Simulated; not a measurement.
Start of a relaxation of zinc blende ZnTe, (001) cell, strained to ZnSe +3.0% (held in plane at the lattice of ZnSe strained by +3 %):

```xyz
4
Lattice="4.1756 0.0000 0.0000 0.0000 4.1756 0.0000 0.0000 0.0000 6.3588" Properties=species:S:1:pos:R:3 pbc="T T T"
Zn     0.0000     0.0000     0.0000
Te     2.0878     0.0000     1.5897
Zn     2.0878     2.0878     3.1794
Te     0.0000     2.0878     4.7691
```

All values below come from PBE (plane waves to 420 eV, PAW). No spin–orbit coupling. Its k-point mesh 8×8×5, Fermi–Dirac width 0.01 eV.

Held fixed: cell quantities a, b, angles; free forces relaxed under 0.01 eV/Å.

Q: What does it relax into, and how much energy is released?

A: The energy falls by 0.008 eV, and the end has space group I-4m2, which the start had and the run cannot lower.

```xyz
4
Lattice="4.1756 0.0000 0.0000 0.0000 4.1756 0.0000 0.0000 0.0000 6.4637" Properties=species:S:1:pos:R:3 pbc="T T T"
Zn     0.0000     0.0000     0.0000
Te     2.0878     0.0000     1.6159
Zn     2.0878     2.0878     3.2318
Te     0.0000     2.0878     4.8478
```
